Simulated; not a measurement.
What biaxial strain +1.67 %, plane normal [111], relaxed out of plane does to GaP

Base system: GaP in the zinc blende structure (space group F-43m, No. 216; a = 5.506 Å). Axes: x, y, z lie along the cube axes.

It is then changed as follows: tensile biaxial strain of 1.67 % in the plane normal to [111], as in epitaxy on a mismatched substrate; the out-of-plane cell vector and the atoms relax.

All numbers come from PBE (PAW, no spin-orbit coupling). k-mesh 10×10×10 (Γ-centred); smearing 0.05 eV (Fermi–Dirac).

- Volume per atom = 21.42 Å³ (base 20.86 Å³)
- Space group = R3m (No. 160) (base F-43m (No. 216))
- Shortest interatomic distance = 4.510 bohr (base 4.505 bohr)
- Energy relative to the base (free energy F) = +6.4 meV/atom
- Band gap = 1.19 eV (base 1.58 eV)
- Gap character = indirect, Γ → T (base direct at Γ)
- Electron mass = 1.9 mₑ along k, 0.13 mₑ across (at L) (base 0.10 mₑ (at Γ))
- Hole mass = 0.074 mₑ out of plane, 0.95 mₑ in plane (at Γ)
- Valence-band top at Γ (three highest levels, from the VBM) = 0.00, -0.14, -0.14 eV (base 0.00, 0.00, 0.00 eV)
- Valley order (the lowest conduction-band minima on the path, energy above the VBM, named in the base's zone) = L along [111] 1.19 eV; Γ 1.25 eV; L along [1-1-1] 1.48 eV; a point along [001], about 1.0 Å⁻¹ from Γ 1.56 eV (base Γ 1.58 eV; L along ⟨111⟩ 1.58 eV; a point along ⟨100⟩, about 1.0 Å⁻¹ from Γ 1.64 eV)
- Out-of-plane strain = -0.67 %
- Ratio −ε⊥/ε∥ = 0.40
- Mean in-plane stress (compression positive) = -2.8 GPa

Effective masses come from finite differences of ±0.01 Å⁻¹. Along k means along the line from Γ to the band edge. No phonon test of stability was made. The real GaP has an indirect gap at ambient pressure; PBE orders its close-lying valleys differently. k-point labels follow each cell's own Brillouin zone.
